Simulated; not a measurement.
# Amorphous silicon nitride (Si$_{36}$N$_{48}$)

A CHGNet melt-quench gave the starting glass, which DFT then relaxed. N atoms were pushed apart under 1.9 Å during the dynamics, to hinder bonds among them. It is the lowest in DFT energy of 2 quenches. It is a model cell: composition and starting density were chosen by hand, and all elements were melted together. No dispersion term was used.

Methods: PBE, scalar-relativistic without spin-orbit coupling; HSE06, scalar-relativistic without spin-orbit coupling. Geometry, pressure, stress and energy are those of the PBE run. Its sampling: a 2×2×2 Γ-centred mesh; Fermi-Dirac width 0.02 eV; no spin polarisation. Other functionals are single points at the zone centre (r2SCAN at 500 eV; exact exchange cut at the cell's faces), free to take moments where seeds were set. At PBE the levels at the filled edge of the gap are localised (band-tail or defect states).

| Property | Result |
|---|---|
| Number of atoms in the cell | 84 |
| Density (volume relaxed, without dispersion) | 2.82 g/cm³ |
| Volume per atom | 11.80 Å^3 |
| Pressure on a 2×2×2 Γ-centred mesh | 0.08 GPa |
| Largest force and stress component on that mesh (the relaxation ran on the zone centre alone) | 0.09 eV/Å and 6.8 GPa |
| Energy relative to beta Si3N4 (lowest mix at this level among the phases computed, not always the ambient ones) | 0.301 eV/atom |
| Level gap on a 2×2×2 Γ-centred mesh (PBE) | 2.72 eV |
| Level gap at the zone centre (PBE) | 2.80 eV |
| Level gap at the zone centre (HSE06) | 4.08 eV |

Cut-offs for bonds: Si-Si 2.60 Å, Si-N 2.12 Å, N-N 1.70 Å. Two cations that share two anions don't count as bonded, nor two that share one unless they lie closer than Si-Si 2.38 Å.

```
Item                                                              Result
---------------------------------  -------------------------------------
Mean coordination of Si by anions                       4.00 (36 with 4)
Mean coordination of N              3.00 (1 with 2, 46 with 3, 1 with 4)
Mean Si-N bond                     1.761 Å (spread 0.052 Å, 144 counted)
Bond angle at Si                               mean 109.4°, spread 13.2°
```

Its density started from a set value of 2.72 g/cm³. The quench (nominally 150 K/ps over its main leg) was far faster than any real one, so the model tends to hold more defects than a real film. A cell of this size samples the disorder only roughly. The volume was free in the relaxation, at fixed shape. Stress components on the final sampling reach 6.8 GPa.
